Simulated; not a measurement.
Structures of equal composition on the (100) surface of rock-salt TaC: Ti on all Ta sites of the second plane; Ti on all Ta sites of the top plane. The slabs share one bottom face, and each structure is named by its start. These are constructed structures in small cells; real faces may alloy, dewet or reconstruct in larger ones, and not all known structures of the face are among them. Slabs of six atomic planes, Fermi-Dirac smearing of 0.1 eV. Bottom of the slabs: a bare face, its two planes held. Relaxed from the named starts with such symmetry as they have, on meshes of like density; energies extrapolated to zero smearing; no spin-orbit coupling, no U. Spin-polarised runs, if any, are marked in brackets, and their order is one that fits the cell; the others ran without spin.

Host crystal: rock-salt TaC, a metal or without a clear band gap (PBE).

All values below come from PBE (plane waves to 420 eV, PAW).

Q: Put the candidates in order of energy per 1x1 cell, lowest first, for PBE.

A: Ti on all Ta sites of the second plane (0.000 eV), Ti on all Ta sites of the top plane (0.476 eV)
